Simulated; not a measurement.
Abridged output:

```
Relaxation: its limit of steps is 50 (relax.max_steps)
Pseudopotential: Sn, paw, valence charge 14
Pseudopotential: Mg, paw, valence charge 10
Crystal: 3 atoms, lattice volume = 76.177 Å³
Basis set: ecut = 420 eV, 1459 PW (Γ), exchange–correlation on 64×64×64 points (8 copies of the dense FFT grid, shifted against one another)
Bands: 21, of which v1, the nominal top of the filled ones, is band 17 counted from 1 (16 counted from 0)
Symmetry: 12 space group operations
k-points: 344 of 3375
Functional: x = pbesol(κ = 0.804, μ = 0.12345679012345678), c = pbesol(β = 0.046)
SCF iter   1: F=—  HF=-9774.514002 eV  |F-HF|=—  |Δ(HF+E_count)|=         —  Δρ=4.57e-3  dr2=2.58e-2  ethr=1.77e-3  ⟨swp⟩=6.1  Hψ=35507  notcnv=0
SCF iter   2: F=—  HF=-9774.509735 eV  |F-HF|=—  |Δ(HF+E_count)|=   4.27e-3  Δρ=2.92e-3  dr2=1.34e-2  ethr=7.59e-5  ⟨swp⟩=1.0  Hψ=9978  notcnv=0
SCF 1 converged in 7 iterations: F = -9774.506998 eV  dr2 = 4.11e-8
relax step   1: F+E_penalty+E_count = -9774.50699833 eV  Δ(F+E_penalty+E_count) = +0.000e0 eV  max|allowed force component| = 2.350e-2 eV/Å  Δτ_max = 0.0000 Å  P = +0.354 GPa  Ω = 76.177 Å³  fix = [a, b, gamma]  reactions: a +0.555, b +0.555 GPa  (7 SCF iters, dr2 threshold 1.00e-7 eV, accepted)
Crystal: 3 atoms, lattice volume = 76.201 Å³
SCF iter   1: F=—  HF=-9774.507128 eV  |F-HF|=—  |Δ(HF+E_count)|=         —  Δρ=2.63e-4  dr2=3.70e-5  ethr=1.06e-7  ⟨swp⟩=3.0  Hψ=36096  notcnv=0
SCF iter   2: F=—  HF=-9774.507131 eV  |F-HF|=—  |Δ(HF+E_count)|=   3.07e-6  Δρ=1.53e-4  dr2=1.44e-5  ethr=1.06e-7  ⟨swp⟩=1.0  Hψ=7225  notcnv=0
SCF 2 converged in 4 iterations: F = -9774.507128 eV  dr2 = 8.74e-9
relax step   2: F+E_penalty+E_count = -9774.50712769 eV  Δ(F+E_penalty+E_count) = -1.294e-4 eV  max|allowed force component| = 2.283e-3 eV/Å  Δτ_max = 0.0063 Å  P = +0.337 GPa  Ω = 76.201 Å³  energy of the carried Pulay correction = -1.390e-6 eV  fix = [a, b, gamma]  reactions: a +0.508, b +0.508 GPa  (4 SCF iters, dr2 threshold 3.45e-8 eV, accepted)
Crystal: 3 atoms, lattice volume = 76.201 Å³
SCF iter   1: F=—  HF=-9774.507122 eV  |F-HF|=—  |Δ(HF+E_count)|=         —  Δρ=2.99e-6  dr2=9.87e-9  ethr=7.06e-8  ⟨swp⟩=3.3  Hψ=54860  notcnv=0
SCF iter   2: F=—  HF=-9774.507129 eV  |F-HF|=—  |Δ(HF+E_count)|=   7.45e-6  Δρ=1.94e-6  dr2=4.66e-9  ethr=2.90e-11  ⟨swp⟩=3.0  Hψ=16095  notcnv=0
SCF 3 converged in 7 iterations: F = -9774.507129 eV  dr2 = 3.87e-13
SCF converged after 7 iterations
Free energy (F): -9774.507129 eV
Internal energy: -9774.496811 eV  (E = F + TS)
E sigma→0 (E₀):  -9774.501970 eV
Entropy (-TS):   -0.010318 eV (-3.439 meV/atom)
Fermi energy:    7.049774 eV
--- Forces (eV/Å), atoms counted from 1 ---
  atom   1  Sn     0.00000000    -0.00000000     0.00000000
  atom   2  Mg    -0.00000000    -0.00000000     0.00230491
  atom   3  Mg     0.00000000     0.00000000    -0.00230491
--- Stress (GPa, compression-positive) ---
        0.507799       0.000000       0.000000
        0.000000       0.507799       0.000000
        0.000000       0.000000      -0.003465
  P = ⅓ Tr σ = 0.3374 GPa (3.374 kbar)
--- Relaxed structure (2 steps of the walk, 2 accepted, 1 SCFs on fresh bases) ---
  cell:  # Å, volume = 76.2010 Å³
    - [4.745633529874239, 2.886757640570278e-11, 4.050121772690068e-11]
    - [2.3728167649121197, 4.109839193936743, 3.7788121542209945e-11]
    - [2.3728167649121095, -1.369946397976341, 3.906982351142103]
  atoms:
    - { symbol: Sn, position: [4.934940693979927e-20, -2.467470347082802e-20, -7.402411041158353e-20] }
    - { symbol: Mg, position: [0.5010827256705349, 0.2494586371647324, 0.7483759114941972] }
    - { symbol: Mg, position: [0.49891727432946475, 0.7505413628352676, 0.2516240885058027] }
```

Task: What was computed, and what are the main results?

Result: Mg2Sn, 3 atoms in the cell, with PBEsol, spin-orbit coupling left out. The last SCF converged to F = -9774.507129 eV, or -3258.1690 eV per atom, at a pressure of 0.34 GPa. The total energy compares only with runs of the same code, potentials and settings.

The cells carry an imposed strain or load. Stability against distortions was not tested. The cell was made from Mg2Sn (space group Fm-3m, No. 225) by this change: biaxial strain −0.53 %, plane normal [111], relaxed out of plane.

Keys are those of the program.
